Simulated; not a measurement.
Structures of equal composition on the (100) surface of rock-salt TiC: N on all C sites of the second plane; N on all C sites of the top plane. The slabs share one bottom face, and each structure is named by its start. These are constructed structures in small cells; real faces may alloy, dewet or reconstruct in larger ones, and not all known structures of the face are among them. Slabs of about 13 Å with all that they carry, Fermi-Dirac smearing of 0.1 eV. Bottom of the slabs: a bare face, its two planes held. Relaxed from the named starts with such symmetry as they have, on meshes of like density; energies extrapolated to zero smearing; no spin-orbit coupling, no U. Spin-polarised runs, if any, are marked in brackets, and their order is one that fits the cell; the others ran without spin.

Host crystal: rock-salt TiC, a metal or without a clear band gap (PBE).

These are PBE (plane waves to 420 eV, PAW) values and carry that method's errors.

Problem. Rank these by energy per 1x1 cell (lowest first), as PBE gives it.

Solution. N on all C sites of the top plane (0.000 eV), N on all C sites of the second plane (0.198 eV)
